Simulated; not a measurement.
Co on the 1x1 (100) surface of rock-salt MgO (cut with top plane Mg + O), one in a 2x2 cell, energies for each (36.2 Å²). Energies are against an atom of hcp Co, ferromagnetic, without zero-point or thermal terms; each row is named by its start.

Host crystal: rock-salt MgO, with a band gap (PBE, scalar-relativistic without spin-orbit coupling).

All values below come from PBE (plane waves to 420 eV, PAW).

Slab: 33 atoms, 6.4 Å thick at the start under the adsorbate (thin: gaps and levels are the slab's own); k 3x3x1, smearing 0.01 eV, dipole-corrected; 16 atoms held, the rest relaxed; each run with such symmetry as its start has; spin-polarised, no spin-orbit, no U, no dispersion correction.

A negative adsorption energy means that the adsorbate is more stable on the surface than in its reference. Starts that drift may end in the same place: the bridge start slid to the top of an O atom and ended there with 3 μB at 3.87 eV, while the run started on top of O ended in a state of lower spin and higher energy, with 1 μB at 4.00 eV. The gap between these two rows is thus one of spin state, not of site. Heights count from the host atoms within 0.3 Å of the top one. "Bonded to" goes by distance alone, with a longer limit for Mg than for O, and doesn't prove a chemical bond. Moments of ungapped slabs depend on the mesh.

```json
[
 {"starting site": "top O", "E_ads (eV)": "4.00", "height (Å)": "1.89", "nearest host atom (Å)": "O 1.85", "bonded to": "4 Mg + O", "change of the vacuum step (eV)": "0.76", "lateral drift (Å)": "0.0", "moment (μB)": "1.0"},
 {"starting site": "top Mg", "E_ads (eV)": "4.98", "height (Å)": "2.85", "nearest host atom (Å)": "Mg 2.88", "bonded to": "Mg", "change of the vacuum step (eV)": "0.28", "lateral drift (Å)": "0.0", "moment (μB)": "3.0"},
 {"starting site": "hollow Mg-Mg-O-O", "E_ads (eV)": "4.54", "height (Å)": "2.21", "nearest host atom (Å)": "O 2.63", "bonded to": "2 Mg", "change of the vacuum step (eV)": "1.08", "lateral drift (Å)": "0.0", "moment (μB)": "3.0"},
 {"starting site": "bridge Mg-O (span 2.1 Å)", "E_ads (eV)": "3.87", "height (Å)": "2.01", "nearest host atom (Å)": "O 1.94", "bonded to": "4 Mg + O", "change of the vacuum step (eV)": "1.73", "lateral drift (Å)": "1.2", "moment (μB)": "3.0"}
]
```
